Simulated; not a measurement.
Structures of equal composition on the (111)A surface of 3C silicon carbide (Si plane on top): (√3x√3)R30° Pb adatom at H3; (√3x√3)R30° Pb adatom at T4. The slabs share one bottom face, and each structure is named by its start. These are constructed structures in small cells; real faces may alloy, dewet or reconstruct in larger ones, and not all known structures of the face are among them. Slabs of about 10 Å with all that they carry, Fermi-Dirac smearing of 0.025 eV. Bottom of the slabs: H caps. Relaxed from the named starts with such symmetry as they have, on meshes of like density; energies extrapolated to zero smearing; no spin-orbit coupling, no U. Spin-polarised runs, if any, are marked in brackets, and their order is one that fits the cell; the others ran without spin. Where a second, spin-polarised start was run, the lower counts.

Host crystal: 3C silicon carbide, with a band gap (PBE, scalar-relativistic without spin-orbit coupling).

Method: r2SCAN, at the PBE geometry (plane waves to 500 eV, PAW).

Task: Put the candidates in order of energy per 1x1 cell, lowest first, for r2SCAN, at the PBE geometry.

Result: (√3x√3)R30° Pb adatom at T4 (0.000 eV [spin, 1.0 μB a cell], gap 0.43 eV on the mesh), (√3x√3)R30° Pb adatom at H3 (0.122 eV [spin, 1.0 μB a cell], gap 0.36 eV on the mesh)
